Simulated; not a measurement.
The parent structure is MoS₂ in the 2H-MoS2 type structure (space group P6_3/mmc, No. 194; a = 3.109 Å, c = 11.709 Å; layered, stacked along the Cartesian z axis).

Perturbation: Se takes the place of S on all its sites, then cell and atoms are relaxed.

Levels (PAW): PBEsol-D3(BJ) (420 eV, spin-orbit coupling left out); r2SCAN (500 eV, without spin-orbit coupling).

The geometry is relaxed with PBEsol-D3(BJ).

| Property | Result |
|---|---|
| PBEsol-D3(BJ) lowest conduction level above the VBM at special points | K 1.17 eV; H 1.20 eV; M 1.59 eV; L 1.62 eV |
| PBEsol-D3(BJ) smallest direct gap | 1.54 eV |
| PBEsol-D3(BJ) width of the top valence band | 1.53 eV |

With r2SCAN at the same geometry, the lowest conduction level above the VBM at special points changes from K 1.17 eV; H 1.20 eV; M 1.59 eV; L 1.62 eV to K 1.27 eV; H 1.28 eV; M 1.69 eV; L 1.72 eV; the smallest direct gap rises by 0.13 eV, from 1.54 eV to 1.67 eV; the width of the top valence band grows by 0.05 eV (1.53 eV → 1.58 eV).

Single points use the geometry relaxed with PBEsol-D3(BJ). Whether these cells are dynamically stable was not tested.
